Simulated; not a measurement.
# polar orthorhombic HfO2 (1 0 0) on wurtzite GaN (1 0 0) (film strained to the substrate, started from cuts of the bulks and a machine-learned relaxation; slabs Ga30N30 and Hf24O44, which can lie off the formulas)

A periodic stack without vacuum, polar orthorhombic HfO2 (1 0 0) on wurtzite GaN (1 0 0) (film strained to the substrate, started from cuts of the bulks and a machine-learned relaxation; slabs Ga30N30 and Hf24O44, which can lie off the formulas): substrate slab Ga30N30, film Hf24O44, surface cells [[0, -1], [3, -1]] and [[0, -1], [2, -1]], film strained by -4.8 and +2.8 %, outermost planes GaN/GaN and O/O as cut, which need not be the usual terminations and can put a slab off its formula.

The start was prepared with a machine-learned potential, and the result is one local minimum, with the in-plane cell held and forces under 0.04 eV/Å; the film can end far from its bulk form.

Level used for the geometry and all values: PBE (plane waves to 420 eV, PAW). No spin–orbit coupling; PBE gaps are too small against experiment. The stack's k-point mesh is 5×3×1, the Fermi–Dirac width 0.05 eV.

The interface area comes out as 50.6 Å² and the period is 31.95 Å. The heights between the nearest atoms of the two slabs at the two interfaces comes out as 0.53 and 1.20 Å, the Ga–Hf contacts across the interfaces within 1.22 times the sum of covalent radii is 18, mean 3.23 Å and the Hf–N contacts across the interfaces within 1.22 times the sum of covalent radii is 7, mean 2.08 Å. The Ga–O contacts across the interfaces within 1.22 times the sum of covalent radii is 2, mean 2.02 Å and the PBE gap of the stack on the mesh, by band count is 0.77 eV. The Fermi level over the substrate's valence edge (PBE) comes out as +1.52 eV, the valence offset, film less substrate (PBE, at the middle of a substrate layer that carries a field) is -0.04 eV and the conduction offset (PBE, at the middle of a substrate layer that carries a field) comes out as +2.33 eV. The spin-polarised check at this geometry is falls back to no moment and the slope of the mean potential energy in the substrate is -8.2 MV/cm × e. The levels of the stack inside the substrate's PBE gap at the listed points (of the film's bands or of the interfaces) is 7.

```
CELL_PARAMETERS angstrom
      5.24282    -0.00015     0.10557
      5.24244     9.65508     0.21250
      1.51668     3.30507    32.02503
ATOMIC_POSITIONS crystal
  Ga 0.98759 0.61306 0.03160
  Ga 0.72212 0.86959 0.03739
  Ga 0.33266 0.23502 0.03032
  Ga 0.53384 0.55090 0.08712
  Ga 0.20308 0.88445 0.08909
  Ga 0.85185 0.21563 0.08710
  N  0.67283 0.57330 0.03128
  N  0.32921 0.91667 0.03354
  N  0.97673 0.22357 0.03082
  N  0.15609 0.55134 0.08826
  N  0.82832 0.88139 0.09206
  N  0.47172 0.21664 0.08782
  Ga 0.18582 0.37345 0.11633
  Ga 0.86779 0.70190 0.12011
  Ga 0.51739 0.04078 0.11829
  Ga 0.68766 0.35089 0.17515
  Ga 0.36139 0.68172 0.17639
  Ga 0.01978 0.01790 0.17662
  N  0.81126 0.37195 0.11730
  N  0.49015 0.70366 0.11880
  N  0.14295 0.04053 0.11958
  N  0.31007 0.35128 0.17519
  N  0.98521 0.68034 0.17788
  N  0.64262 0.01819 0.17688
  Ga 0.34930 0.17576 0.20487
  Ga 0.02459 0.50221 0.20589
  Ga 0.68795 0.83941 0.20474
  Ga 0.84656 0.15470 0.26357
  Ga 0.52259 0.48036 0.26439
  Ga 0.18742 0.81577 0.26296
  N  0.97355 0.17468 0.20589
  N  0.64671 0.50327 0.20633
  N  0.31242 0.83858 0.20549
  N  0.46856 0.15594 0.26362
  N  0.14660 0.47893 0.26466
  N  0.81034 0.81623 0.26307
  Ga 0.51464 0.97706 0.28928
  Ga 0.18134 0.30465 0.29613
  Ga 0.85490 0.63700 0.29117
  Ga 0.01291 0.95417 0.34827
  Ga 0.67365 0.28333 0.35486
  Ga 0.35781 0.61246 0.35117
  N  0.14119 0.97416 0.29126
  N  0.80404 0.30421 0.29590
  N  0.47649 0.63854 0.29293
  N  0.63730 0.95618 0.34732
  N  0.29785 0.28139 0.35573
  N  0.97990 0.61541 0.35000
  Ga 0.67539 0.78017 0.36810
  Ga 0.34383 0.09863 0.38350
  Ga 0.01048 0.44171 0.38584
  Ga 0.36090 0.72352 0.43902
  Ga 0.86198 0.02142 0.43410
  Ga 0.48977 0.44045 0.44267
  N  0.31103 0.77693 0.37812
  N  0.96583 0.10057 0.38217
  N  0.63551 0.44010 0.38274
  N  0.15991 0.88952 0.47111
  N  0.52344 0.00837 0.43586
  N  0.09002 0.46927 0.43969
  Hf 0.86056 0.52352 0.49431
  Hf 0.36167 0.00231 0.49804
  Hf 0.36389 0.49233 0.58735
  Hf 0.85961 0.99383 0.58733
  Hf 0.55209 0.25938 0.52067
  Hf 0.07734 0.76224 0.52089
  Hf 0.09078 0.24089 0.61190
  Hf 0.59768 0.74017 0.61065
  O  0.95315 0.65359 0.57517
  O  0.45084 0.15650 0.57553
  O  0.47768 0.59739 0.53439
  O  0.96201 0.09936 0.52979
  O  0.91471 0.10683 0.62799
  O  0.41410 0.60937 0.62736
  O  0.35164 0.18911 0.49211
  O  0.85302 0.70656 0.48773
  O  0.19337 0.43161 0.53701
  O  0.69707 0.92303 0.53952
  O  0.75986 0.33884 0.56969
  O  0.26033 0.84706 0.56814
  Hf 0.84562 0.45429 0.70309
  Hf 0.34803 0.95183 0.70325
  Hf 0.34201 0.43091 0.76778
  Hf 0.84810 0.92575 0.76769
  Hf 0.59457 0.21268 0.67675
  Hf 0.09793 0.71323 0.67595
  Hf 0.09222 0.16764 0.79454
  Hf 0.59494 0.66702 0.79732
  O  0.89865 0.54698 0.75663
  O  0.40468 0.04546 0.75586
  O  0.40231 0.56270 0.71708
  O  0.90596 0.06124 0.71715
  O  0.87810 0.04900 0.80783
  O  0.37652 0.54933 0.80946
  O  0.38165 0.10498 0.66468
  O  0.88116 0.60649 0.66428
  O  0.80294 0.33471 0.66307
  O  0.30772 0.83395 0.66270
  O  0.28593 0.35518 0.62881
  O  0.78880 0.85588 0.62827
  O  0.28633 0.33363 0.71742
  O  0.79141 0.83199 0.71718
  O  0.78559 0.31935 0.75537
  O  0.29209 0.81750 0.75655
  Hf 0.84496 0.37560 0.88899
  Hf 0.34275 0.88552 0.88941
  Hf 0.35128 0.35169 0.94934
  Hf 0.82260 0.87737 0.94789
  Hf 0.58761 0.14640 0.85743
  Hf 0.09122 0.64307 0.86059
  Hf 0.07510 0.07692 0.99169
  Hf 0.55271 0.57605 0.97492
  O  0.90342 0.46932 0.93981
  O  0.38399 0.98390 0.94053
  O  0.40322 0.49913 0.90247
  O  0.89274 0.99481 0.89932
  O  0.79416 0.99625 0.99271
  O  0.28604 0.49693 0.98997
  O  0.37490 0.03415 0.84786
  O  0.87970 0.53275 0.84917
  O  0.80488 0.26285 0.84663
  O  0.30686 0.76237 0.84981
  O  0.30531 0.27740 0.80789
  O  0.80892 0.77716 0.80975
  O  0.28913 0.26156 0.90011
  O  0.78284 0.76021 0.90327
  O  0.78272 0.24770 0.93907
  O  0.27229 0.76071 0.94280
```
